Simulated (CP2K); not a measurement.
Band structure of Ti (P1, 3 atoms in the cell).

```
CELL_PARAMETERS angstrom
      4.56737     0.00000     0.00000
     -2.28369     3.95546     0.00000
      0.00000     0.00000     2.82624
ATOMIC_POSITIONS crystal
  Ti 0.00179 0.00843 0.02665
  Ti 0.31972 0.65167 0.49430
  Ti 0.67849 0.33990 0.47906
```

Method: PBEsol, GPW, DZVP-MOLOPT-SR-GTH basis, GTH-PBE potentials (GTH_POTENTIALS) (CP2K).

Settings: CUTOFF = 600 Ry; REL_CUTOFF = 60 Ry; SMEAR/METHOD = FERMI_DIRAC; ELECTRONIC_TEMPERATURE = 1578.21 K; KPOINTS/SCHEME = MONKHORST-PACK 5 5 7; XC_FUNCTIONAL = PBE:PBESOL; Ti/BASIS_SET = DZVP-MOLOPT-SR-GTH; Ti/POTENTIAL = GTH-PBE-q12; METHOD = GPW; EPS_DEFAULT = 1e-10; EXTRAPOLATION = USE_GUESS; NGRIDS = 5; SCF_GUESS = ATOMIC; EPS_SCF = 1e-06.

The starting cell comes from a database of computed structures (which also holds hypothetical and non-ambient phases and stackings), without a prior relaxation at this level. Its atoms were displaced at random from the sites of space group no. 191. Spin polarisation is off. Values carry the incompleteness of an atom-centred basis. The potentials were made for another functional than the one used.

Levels in eV from the Fermi level, bands 15 to 20:
```json
[
 {"point": "Γ", "15": "-0.71", "16": "-0.63", "17": "-0.60", "18": "-0.57", "19": "0.01", "20": "0.68"},
 {"point": "M", "15": "-2.64", "16": "-0.63", "17": "-0.47", "18": "-0.25", "19": "0.29", "20": "0.65"},
 {"point": "K", "15": "-3.09", "16": "-0.48", "17": "-0.13", "18": "-0.05", "19": "0.14", "20": "0.44"},
 {"point": "A", "15": "-1.96", "16": "-1.70", "17": "-1.61", "18": "-1.57", "19": "0.84", "20": "1.23"},
 {"point": "L", "15": "-1.66", "16": "-1.23", "17": "-0.74", "18": "-0.67", "19": "0.30", "20": "0.80"},
 {"point": "H", "15": "-1.42", "16": "-1.09", "17": "-0.99", "18": "-0.94", "19": "0.33", "20": "0.72"}
]
```

Bands cross the Fermi level along this path, so the cell is metallic at this level.

Higher empty bands are left out: an atom-centred basis made for the valence describes them poorly.
